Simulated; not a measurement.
The parent structure is GaN in the zinc blende structure (space group F-43m, No. 216).

Space group F-43m (No. 216); a = 4.498 Å, b = 4.498 Å, c = 4.498 Å, α = 90.00°, β = 90.00°, γ = 90.00°

```csv
atom,site,symmetry,x,y,z
Ga,4a,-43m,0.0000,0.0000,0.0000
N,4d,-43m,0.7500,0.7500,0.7500
```
(The calculation used a cell of 2 atoms; values per cell refer to that cell.)

Computed with r2SCAN, no SOC.

Strains are applied to the cell and any free atomic positions relax.

One change was made to it. Results:

| quantity | base | after |
|---|---|---|
| pressure | 0.00 GPa | 17.57 GPa |
| valley order (the lowest conduction-band minima on the path, energy above the VBM, named in the base's zone) | Γ 2.17 eV; X along ⟨100⟩ 3.77 eV | Γ 2.68 eV; X along ⟨100⟩ 3.80 eV |
| electron mass | 0.17 mₑ (at Γ) | 0.20 mₑ (at Γ) |

### Question
What was done to the base?
A. isotropic strain −2.50 %
B. isotropic strain −3.00 %
C. isotropic strain −2.00 %
D. isotropic strain −1.50 %

### Answer
A, isotropic strain −2.50 %. For comparison, the valley order in the other runs: isotropic strain −3.00 % gives Γ 2.78 eV; X along ⟨100⟩ 3.81 eV; isotropic strain −2.00 % gives Γ 2.58 eV; X along ⟨100⟩ 3.80 eV; isotropic strain −1.50 % gives Γ 2.47 eV; X along ⟨100⟩ 3.79 eV.

Effective masses come from finite differences of ±0.01 Å⁻¹. Whether these cells are dynamically stable was not tested. This is not the structure that GaN has at room temperature and ambient pressure.
